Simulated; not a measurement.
A calculation on GaSe (P-6m2, No. 187) returned lattice constant a 3.747 Å, lattice parameter c 16.337 Å, cohesive energy 3.59 eV/atom.

Which level of theory produced these numbers?
A) r²SCAN
B) PBEsol
C) PBE-D3(BJ)
D) r²SCAN+rVV10

B, PBEsol

The others give: PBE-D3(BJ) 3.772 Å, 15.864 Å, 3.49 eV/atom; r²SCAN+rVV10 3.755 Å, 16.064 Å, 3.54 eV/atom; r²SCAN 3.772 Å, 16.670 Å, 3.38 eV/atom.

Unless a cell is named, each level is at its own relaxed cell (PBE-D3(BJ) 24.44, PBEsol 24.83, r²SCAN 25.68, r²SCAN+rVV10 24.53 Å³/atom).

Caveats: for a layered or molecular solid the relaxed cell lies over 5 % above the published volume, where the minimum can be shallow (r²SCAN); the cell comes from a level without a dispersion term, which matters for the spacing of layers, chains or molecules (r²SCAN, PBEsol). The program's density-functional and Hartree–Fock values are scalar-relativistic unless marked +SOC, with PAW data made under PBE.
